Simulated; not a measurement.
**Response to strain in MgSe**

The reference is MgSe in the rock salt structure (space group Fm-3m, No. 225).

```xyz
2
Lattice="0.0000 2.7540 2.7540 2.7540 0.0000 2.7540 2.7540 2.7540 0.0000" Properties=species:S:1:pos:R:3 pbc="T T T"
Mg     0.0000     0.0000     0.0000
Se     2.7540     2.7540     2.7540
```

Cartesian axes are those of the cell as printed.

Strains are applied to the cell and any free atomic positions relax.

Computed with PBE (PAW, without spin-orbit coupling).

Notes on the quantities. energy relative to the base: free energy F.

| uniaxial strain ε_zz (%) | energy relative to the base (meV/atom) |
|---|---|
| 0 | 0.0 |
| 0.5 | 0.2 |
| 1 | 0.7 |
| 1.5 | ? |
| 2 | 2.7 |
| 2.5 | 4.2 |
| 3 | 5.9 |

Task: Fit ΔE = Aε² + Bε³ (ε in %) to the rows shown and predict the withheld row.

Result: Least squares on the printed values gives A = 0.727 and B = -0.024 meV/atom (largest residual 0.0 meV/atom); this predicts 1.6 meV/atom, and the run gives 1.6 meV/atom, in agreement.

No phonon test of stability was made.
